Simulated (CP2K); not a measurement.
Input and output of a zone-centre phonon calculation for Al (Fm-3m, 1 atom in the cell) (CP2K).

Method: PBEsol, GPW, DZVP-MOLOPT-SR-GTH basis, GTH-PBE potentials (GTH_POTENTIALS) run with CP2K.

```
Al
1.0
    2.89879     0.00000     0.00000
    1.44940     2.51043     0.00000
    1.44940     0.83681     2.36686
Al
1
Direct
  0.00000   0.00000   0.00000
```

Reference input (self-consistent single point, DFT PBEsol, GPW, DZVP-MOLOPT-SR-GTH basis, GTH-PBE potentials (GTH_POTENTIALS)): CUTOFF = 400 Ry; REL_CUTOFF = 60 Ry; SMEAR/METHOD = METHFESSEL_PAXTON; SIGMA = 0.272 eV; KPOINTS/SCHEME = MONKHORST-PACK 14 14 14; GAMMA_CENTERED = T; XC_FUNCTIONAL = PBE:PBESOL; Al/BASIS_SET = DZVP-MOLOPT-SR-GTH; Al/POTENTIAL = GTH-PBE-q3; METHOD = GPW; EPS_DEFAULT = 1e-10; NGRIDS = 4. This run's input differs from it in these lines:

```diff
@@ -2,3 +2,3 @@
   PROJECT al
-  RUN_TYPE ENERGY_FORCE
+  RUN_TYPE VIBRATIONAL_ANALYSIS
   PRINT_LEVEL MEDIUM
@@ -7,3 +7,2 @@
   METHOD Quickstep
-  STRESS_TENSOR ANALYTICAL
   &DFT
@@ -14,2 +13,3 @@
       EPS_DEFAULT 1E-10
+      EXTRAPOLATION USE_GUESS
     &END QS
@@ -22,3 +22,3 @@
       SCF_GUESS ATOMIC
-      EPS_SCF 1E-7
+      EPS_SCF 1E-8
       MAX_SCF 100
@@ -40,4 +40,3 @@
     &KPOINTS
-      SCHEME MONKHORST-PACK 14 14 14
-      GAMMA_CENTERED T
+      SCHEME MONKHORST-PACK 11 11 11
     &END KPOINTS
@@ -51,12 +50,2 @@
     &PRINT
-      &MO
-        EIGENVALUES T
-        OCCUPATION_NUMBERS T
-        NDIGITS 8
-        FILENAME mo
-        &EACH
-          QS_SCF 0
-        &END EACH
-        ADD_LAST NUMERIC
-      &END MO
       &MULLIKEN ON
@@ -84,6 +73,13 @@
     &END FORCES
-    &STRESS_TENSOR ON
-    &END STRESS_TENSOR
   &END PRINT
 &END FORCE_EVAL
+&VIBRATIONAL_ANALYSIS
+  DX 0.01
+  FULLY_PERIODIC T
+  NPROC_REP 1
+  &PRINT
+    &PROGRAM_RUN_INFO ON
+    &END PROGRAM_RUN_INFO
+  &END PRINT
+&END VIBRATIONAL_ANALYSIS
```

Output, abridged:

```
 GLOBAL| Method name                                                        CP2K
 GLOBAL| Project name                                                         al
 GLOBAL| Run type                                           VIBRATIONAL_ANALYSIS

 CELL| Volume [angstrom^3]:                                            17.224124
   [... lines left out ...]
 VIB|                                     Total energy:          -2.070029424312
 VIB|    ATOM                            X                Y                Z
 VIB|      Al                     -0.000000080      0.000000000      0.000000000
 VIB| REPLICA Nr.    1- Energy and Forces for particle:    1  coordinate: Y - DY
 VIB|                                     Total energy:          -2.070029424312
 VIB|    ATOM                            X                Y                Z
 VIB|      Al                      0.000000000     -0.000000080      0.000000000
 VIB| REPLICA Nr.    1- Energy and Forces for particle:    1  coordinate: Z - DZ
 VIB|                                     Total energy:          -2.070029424311
 VIB|    ATOM                            X                Y                Z
 VIB|      Al                      0.000000000      0.000000000     -0.000000080
 VIB|
  Minimum Structure - Energy and Forces:
 VIB|                                     Total energy:          -2.070029422733
 VIB|    ATOM                            X                Y                Z
 VIB|      Al                      0.000000000      0.000000000      0.000000000

 VIB| Hessian (before multiplying by 1E6/(sqrt(mass_i)*sqrt(mass_j)))

                   1             2             3
     1 Al  -8.033741E-06  7.243946E-10  5.124604E-10
     2 Al   7.228538E-10 -8.034647E-06  3.139061E-10
     3 Al   5.110743E-10  5.191158E-10 -8.034247E-06

 VIB| Hessian in cartesian coordinates (mass weighted)

                   1             2             3
     1 Al  -1.633394E-04  1.472816E-08  1.041918E-08
     2 Al   1.469683E-08 -1.633578E-04  6.382237E-09
     3 Al   1.039100E-08  1.055450E-08 -1.633497E-04

 VIB| Cartesian Low frequencies ---
 VIB| -1.6336602E-04 -1.6335576E-04 -1.6332518E-04

 VIB| Eigenvectors before removal of rotations and translations

                   1             2             3
     1 Al  -4.705301E-01 -4.122179E-01  7.801780E-01
     2 Al   8.812745E-01 -1.752151E-01  4.389247E-01
     3 Al  -4.423366E-02  8.940783E-01  4.457211E-01
 VIB| No further vibrational info. Detected a single atom
```

With one atom in the cell, the only zone-centre modes are the three acoustic ones, whose frequencies are zero by translational symmetry, so the run gives no vibrational frequencies. The small negative Hessian is a numerical residue, not an instability of Al. 

The starting cell comes from a database of computed structures (which also holds hypothetical and non-ambient phases and stackings), without a prior relaxation at this level. Its lattice was rescaled by a random factor within 2.5 % of one. Values carry the incompleteness of an atom-centred basis. The potentials were made for another functional than the one used.

Cost on one core of a shared machine: roughly 4 min.
